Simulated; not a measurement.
Pressure series in Co3Mo

The parent structure is Co3Mo (space group P6_3/mmc, No. 194; weakly magnetic (sensitive to the mesh)).

```
Co3Mo
1.0
    5.03888     0.00000     0.00000
   -2.51944     4.36380     0.00000
    0.00000     0.00000     4.02988
Co Mo
6 2
Direct
  0.83821   0.67642   0.25000
  0.16179   0.32358   0.75000
  0.16179   0.83821   0.75000
  0.83821   0.16179   0.25000
  0.32358   0.16179   0.25000
  0.67642   0.83821   0.75000
  0.33333   0.66667   0.25000
  0.66667   0.33333   0.75000
```

Cell and atoms are relaxed at each pressure.

Level of theory: PBEsol, PAW, cutoff 420 eV, no spin-orbit coupling.

Notes on the quantities. enthalpy: H = E + PV relative to the base's energy.

```
change                density       enthalpy
----------------  -----------  -------------
base              10.22 g/cm³              –
pressure 0.3 GPa  10.23 g/cm³  +0.02 eV/atom
pressure 0.7 GPa  10.25 g/cm³  +0.05 eV/atom
pressure 1.5 GPa  10.27 g/cm³  +0.10 eV/atom
pressure 3 GPa    10.33 g/cm³  +0.21 eV/atom
pressure 5 GPa    10.39 g/cm³  +0.34 eV/atom
pressure 7.5 GPa  10.48 g/cm³  +0.51 eV/atom
pressure 10 GPa   10.56 g/cm³  +0.68 eV/atom
```

The magnetic state is the one reached from the starting moments; the real material's order can differ, and small cells can't hold many antiferromagnetic ones. Load acts through the strain it causes; cell and atoms are relaxed under it. Stability against distortions was not tested. No other phases were tried under pressure. Seeded moments were not kept for the base.
